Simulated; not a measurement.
For SiO2 (Fd-3m, No. 227, 6 atoms in the cell; start mp-8352; a measured phase of this formula has another space group), LDA (plane waves, PAW) gives:

| Property | Result |
|---|---|
| lattice constant a | 7.380 Å |
| bulk modulus B0 | 157 GPa |
| cohesive energy | 7.40 eV/atom |
| band gap | 5.33 eV |

Problem. What does PBEsol (plane waves, PAW) give for the same quantities?

Solution. 
- lattice constant a: 7.431 Å (rises by 0.7 %)
- bulk modulus: 150 GPa (shrinks by 4.5 %)
- cohesive energy: 6.75 eV/atom (shrinks by 0.65 eV/atom)
- band gap: 5.49 eV (increases by 0.16 eV)

Changes are worked out from the printed values.

Unless a cell is named, each level is at its own relaxed cell (LDA 16.75, PBEsol 17.10 Å³/atom).

Density-functional gaps are differences of (generalised) Kohn–Sham levels.

Caveats: the bulk modulus is −V dP/dV from two relaxed cells at ±2 % in volume (LDA, PBEsol); the relaxation could not lower the start's symmetry, so the cell can be a saddle point above a distorted one (LDA, PBEsol). The program's density-functional and Hartree–Fock values are scalar-relativistic unless marked +SOC, with PAW data made under PBE.

A start named mp-… is a Materials Project structure, which need not be a measured phase.
